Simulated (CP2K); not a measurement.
Worked example: self-consistent single point of a sheet of Te2Pt (3 atoms in the cell) in CP2K.

Method of the run: PBE, GPW, DZVP-MOLOPT-SR-GTH basis, GTH-PBE potentials (GTH_POTENTIALS) (CP2K 2026.2).

The change in words: lattice scaled in the plane by 0.98. Reference geometry:
```yaml
crystal:
  lattice:
    - [4.01356, 0.00000, 0.00000]
    - [-2.00678, 3.47585, 0.00000]
    - [0.00000, 0.00000, 17.26327]
  atoms:
    - { symbol: Pt, position: [0.00000, 0.00000, 0.50000] }
    - { symbol: Te, position: [0.33333, 0.66667, 0.59452] }
    - { symbol: Te, position: [0.66667, 0.33333, 0.40548] }
```

Reference input (self-consistent single point, DFT PBE, GPW, DZVP-MOLOPT-SR-GTH basis, GTH-PBE potentials (GTH_POTENTIALS)): CUTOFF = 500 Ry; REL_CUTOFF = 40 Ry; SMEAR/METHOD = FERMI_DIRAC; ELECTRONIC_TEMPERATURE = 1160.45 K; KPOINTS/SCHEME = MONKHORST-PACK 8 8 1; GAMMA_CENTERED = T; XC_FUNCTIONAL = PBE; Pt/BASIS_SET = DZVP-MOLOPT-SR-GTH; Pt/POTENTIAL = GTH-PBE-q18; Te/BASIS_SET = DZVP-MOLOPT-SR-GTH; Te/POTENTIAL = GTH-PBE-q6; METHOD = GPW. This run's input differs from it in these lines:

```diff
@@ -63,4 +63,4 @@
     &CELL
-      ABC 4.01356500 4.01356590 17.26327300
-      ALPHA_BETA_GAMMA 90.00000000 90.00000000 120.00000083
+      ABC 3.93329400 3.93329441 17.26327300
+      ALPHA_BETA_GAMMA 90.00000000 90.00000000 119.99999654
       PERIODIC XYZ
```

Output, abridged:

```
 SCF WAVEFUNCTION OPTIMIZATION

  Step     Update method      Time    Convergence         Total energy    Change
     1 NoMix/Diag. 0.20E+00      -     0.41075140      -136.7639213542 -1.37E+02
     2 Broy./Diag. 0.20E+00      -     0.12049247      -138.2047601143 -1.44E+00
     3 Broy./Diag. 0.20E+00      -     0.01840793      -136.9888668372  1.22E+00
     4 Broy./Diag. 0.20E+00      -     0.03791701      -136.5205397508  4.68E-01
     5 Broy./Diag. 0.20E+00      -     0.00210236      -136.4523665825  6.82E-02
     6 Broy./Diag. 0.20E+00      -     0.00405371      -136.5087360559 -5.64E-02
   [... 12 lines left out ...]
    19 Broy./Diag. 0.20E+00      -     0.00000041      -136.5358520485  4.90E-06
    20 Broy./Diag. 0.20E+00      -     0.00000014      -136.5358494373  2.61E-06
    21 Broy./Diag. 0.20E+00      -     0.00000012      -136.5358501329 -6.96E-07
    22 Broy./Diag. 0.20E+00      -     0.00000002      -136.5358506564 -5.23E-07
  *** SCF run converged in    22 steps ***

  Overlap energy of the core charge distribution:               0.00000000049899
  Self energy of the core charge distribution:               -218.12059899594129
  Core Hamiltonian energy:                                     47.56480406895302
  Hartree energy:                                              49.28173105627453
  Exchange-correlation energy:                                -15.26029956554212
  Electronic entropic energy:                                  -0.00148722058958
  Fermi energy:                                                -0.01364394612981

  Total energy:                                              -136.53585065638151
  Total energy (extrapolated to T->0):                       -136.53510704608672

   [... lines left out ...]

 STRESS| Analytical stress tensor [bar]
 STRESS|                        x                   y                   z
 STRESS|      x       -9.96123544001E+03   3.10489496931E-01   2.38794291864E-01
 STRESS|      y        3.10489496931E-01  -9.96092466246E+03  -1.47874488447E-01
 STRESS|      z        2.38794291864E-01  -1.47874488447E-01  -3.09811813247E+04
 STRESS| 1/3 Trace                                            -1.69677804757E+04
```

The run converged in 22 iterations. Against the reference run the free energy falls by 30.6 meV/atom and the largest force goes from 1.678 to 1.368 eV/Å.

The starting cell was generated: these elements placed on a structure prototype, without a prior relaxation; it need not be a known phase or ordering of this composition. For this run, on top of that: lattice scaled in the plane by 0.98. Spin polarisation is off. Values carry the incompleteness of an atom-centred basis. Forces in this geometry exceed 1 eV/Å.

Cost on one core of a shared machine: roughly 30 s.
